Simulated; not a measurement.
Antifluorite Li₂Se was calculated with RPBE (plane waves, PAW).

Settings: plane-wave cutoff 520 eV, 10×10×10 k mesh, Fermi–Dirac smearing 0.01 eV, scalar-relativistic PAW data made under PBE.

Computed at the level's own relaxed cell.

Problem. Give the computed smallest direct gap on the k points sampled, equilibrium volume per atom and band gap.

Solution. 
- smallest direct gap on the k points sampled: 3.38 eV
- equilibrium volume per atom: 18.81 Å³/atom
- band gap: 3.16 eV (indirect)

Measured, for comparison: equilibrium volume per atom 18.02 Å³/atom (temperature not stated, not corrected to a static lattice; as tabulated in Syrotyuk et al. (2015), arXiv:1510.06546). Computed (rounded) less measured: equilibrium volume per atom +4.4 %.

Spin–orbit coupling is not included.

Computed values are for the static lattice.

Computing time: very roughly 50 core-seconds.
